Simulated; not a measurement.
Abridged output:

```
Relaxation: its limit of steps is 45 (relax.max_steps)
Pseudopotential: S, paw, valence charge 6
Pseudopotential: C, paw, valence charge 4
Crystal: 28 atoms, lattice volume = 240.450 Å³
Basis set: ecut = 420 eV, 4689 PW (Γ), exchange–correlation on 90×90×96 points (8 copies of the dense FFT grid, shifted against one another)
Bands: 85, of which v1, the nominal top of the filled ones, is band 57 counted from 1 (56 counted from 0)
Symmetry: 1 space group operations
k-points: 51 of 100 (time reversal used)
Functional: x = pbesol(κ = 0.804, μ = 0.12345679012345678), c = pbesol(β = 0.046)
SCF iter   1: F=—  HF=-7538.169249 eV  |F-HF|=—  |Δ(HF+E_count)|=         —  Δρ=8.70e-3  dr2=2.83e-1  ethr=1.77e-3  ⟨swp⟩=8.0  Hψ=23053  notcnv=0  defer=721
SCF iter   2: F=—  HF=-7538.110135 eV  |F-HF|=—  |Δ(HF+E_count)|=   5.91e-2  Δρ=4.81e-3  dr2=8.41e-2  ethr=2.48e-4  ⟨swp⟩=2.2  Hψ=6607  notcnv=0  defer=910
SCF 1 converged in 11 iterations: F = -7538.089586 eV  dr2 = 1.73e-9
relax step   1: F+E_penalty+E_count = -7538.08958615 eV  Δ(F+E_penalty+E_count) = +0.000e0 eV  max|allowed force component| = 1.500e1 eV/Å  Δτ_max = 0.0000 Å  (11 SCF iters, accepted)
Crystal: 28 atoms, lattice volume = 240.450 Å³
SCF iter   1: F=—  HF=-7541.859210 eV  |F-HF|=—  |Δ(HF+E_count)|=         —  Δρ=2.34e-2  dr2=1.15e0  ethr=1.03e-3  ⟨swp⟩=1.2  Hψ=16340  notcnv=0  defer=946
SCF iter   2: F=—  HF=-7541.589125 eV  |F-HF|=—  |Δ(HF+E_count)|=   2.70e-1  Δρ=1.20e-2  dr2=3.00e-1  ethr=1.01e-3  ⟨swp⟩=2.3  Hψ=5391  notcnv=0  defer=946
SCF 2 converged in 11 iterations: F = -7541.492566 eV  dr2 = 2.04e-9
relax step   2: F+E_penalty+E_count = -7541.49256590 eV  Δ(F+E_penalty+E_count) = -3.403e0 eV  max|allowed force component| = 7.683e0 eV/Å  Δτ_max = 0.1175 Å  (11 SCF iters, accepted)
Crystal: 28 atoms, lattice volume = 240.450 Å³
SCF iter   1: F=—  HF=-7544.100594 eV  |F-HF|=—  |Δ(HF+E_count)|=         —  Δρ=5.03e-2  dr2=4.78e0  ethr=3.10e-3  ⟨swp⟩=6.1  Hψ=16151  notcnv=0  defer=328
SCF iter   2: F=—  HF=-7543.439506 eV  |F-HF|=—  |Δ(HF+E_count)|=   6.61e-1  Δρ=2.36e-2  dr2=2.97e0  ethr=3.10e-3  ⟨swp⟩=3.0  Hψ=8201  notcnv=0  defer=924
SCF 3 converged in 10 iterations: F = -7542.598326 eV  dr2 = 5.17e-10
relax step   3: F+E_penalty+E_count = -7542.59832645 eV  Δ(F+E_penalty+E_count) = -1.106e0 eV  max|allowed force component| = 1.911e0 eV/Å  Δτ_max = 0.1973 Å  (10 SCF iters, accepted)
Crystal: 28 atoms, lattice volume = 240.450 Å³
[...]
  P = ⅓ Tr σ = 7.0823 GPa (70.823 kbar)
[...]
  F+E_penalty+E_count = -7544.78585397 eV   max|allowed force component| = 9.434e-3 eV/Å
[...]
    - { symbol: C, position: [0.2656859680982786, 0.8652792974826874, 0.2290114933419149] }
    - { symbol: C, position: [0.9835029005535925, 0.4450885921514645, 0.23675260032893206] }
    - { symbol: C, position: [0.8349313464306178, 0.7212049495512355, 0.23664481743532542] }
    - { symbol: C, position: [0.6912197722683222, 1.0099507754934856, 0.22876912103977734] }
    - { symbol: C, position: [0.30192016440591607, -0.009906425979399835, 0.7589358413603379] }
    - { symbol: C, position: [0.7292749551816946, 0.13265592253853614, 0.7557653545458146] }
    - { symbol: C, position: [0.5881453558731431, 0.41914791867163315, 0.7592480108910763] }
    - { symbol: C, position: [0.4432494230429193, 0.7041502634899418, 0.7549328556418629] }
    - { symbol: C, position: [0.15930579188320607, 0.2762515474175157, 0.7598725650108091] }
    - { symbol: C, position: [0.014280322123230438, 0.5610429789609047, 0.7543608975037442] }
    - { symbol: C, position: [0.872034324916457, 0.847000348646238, 0.7557962385307204] }
    - { symbol: C, position: [0.17996843100324347, 0.4107551270387064, 0.2427992694325632] }
    - { symbol: C, position: [0.6006975450692704, 0.5329127338464003, 0.2360767835639599] }
    - { symbol: C, position: [0.45007638441536946, 0.8179724033394452, 0.21566444692922712] }
    - { symbol: C, position: [0.33264924150304404, 1.1036919281584099, 0.24339605762175015] }
    - { symbol: C, position: [0.028909272267063385, 0.6789861376700767, 0.23586344288272618] }
    - { symbol: C, position: [0.8727537193522965, 0.9511651445594849, 0.242616301230633] }
    - { symbol: C, position: [0.7467958665975468, 0.2507071696434919, 0.236091667540945] }
    - { symbol: C, position: [0.5407233835308005, 0.1808191407963416, 0.7598098149195252] }
    - { symbol: C, position: [0.9674550217021952, 0.32333257070703697, 0.7562677536880263] }
    - { symbol: C, position: [0.8246199412029022, 0.6089945282889597, 0.7558225572140796] }
    - { symbol: C, position: [0.6811867780862249, -0.10550004115732624, 0.7547376137857024] }
    - { symbol: C, position: [0.3977697735463559, 0.4670048901580454, 0.7599355125032976] }
    - { symbol: C, position: [0.25265942370773986, 0.7515461136137823, 0.7550977765285242] }
    - { symbol: C, position: [0.11174896918368249, 0.037903121902079645, 0.7603282852438177] }
```

Problem. What was computed, and what are the main results?

Solution. C27S, 28 atoms in the cell, with PBEsol-D3(BJ)/PAW, scalar-relativistic without spin-orbit coupling. The last SCF converged to F = -7544.785854 eV, or -269.4566 eV per atom, at a pressure of 7.08 GPa. Only the atoms were relaxed: the cell was held at the lattice of relaxed pristine graphite, so this pressure is what the fixed cell leaves, not an applied one. The total energy compares only with runs of the same code, potentials and settings.

In so small a cell the defect repeats every few ångströms: this is an ordered compound, not a dilute defect. The cell was made from C in the graphite type structure (space group P6_3/mmc, No. 194; layered, stacked along the Cartesian z axis) by this change: S on a C site. The defect cell is not spin-polarised.

Keys are those of the program.
